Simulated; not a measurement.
O on the unreconstructed (0001) surface of MoP (top plane Mo), one in a 1x1 cell, started at the site 'top Mo'

All values below come from PBE (plane waves to 420 eV, PAW).

Model: 8-atom slab, 9.4 Å thick at the start under the adsorbate (thin: gaps and levels are the slab's own), 10x10x1 mesh, Fermi-Dirac 0.1 eV, dipole correction, 3 atoms held, the rest relaxed; start symmetry kept, larger cells not searched; spin-polarised, no spin-orbit, no U, no dispersion correction. The starting moment vanished.

```
Property                                                                                         Result
--------------------------------------------------------------  ---------------------------------------
adsorption energy against ½ O2(g)                                                              -2.86 eV
work function of the top face                                                                   7.14 eV
change of the work function                                                                     3.01 eV
shift of the top vacuum level against the same slab when clean                                  3.02 eV
energy released by relaxation from the chosen start height                                      2.82 eV
height of the binding atom over the top host atoms                                              1.693 Å
magnetic moment of the cell                                                                     0.00 μB
nearest host atoms of the binding atom (no periodic images)     Mo at 1.69 Å, P at 3.82 Å, Mo at 4.95 Å
host atoms bonded to the adsorbate at the end                                                        Mo
largest move of a host atom                                                                      0.15 Å
cost                                                              about 3 core-minutes (a rough figure)
```

More negative is more strongly bound.
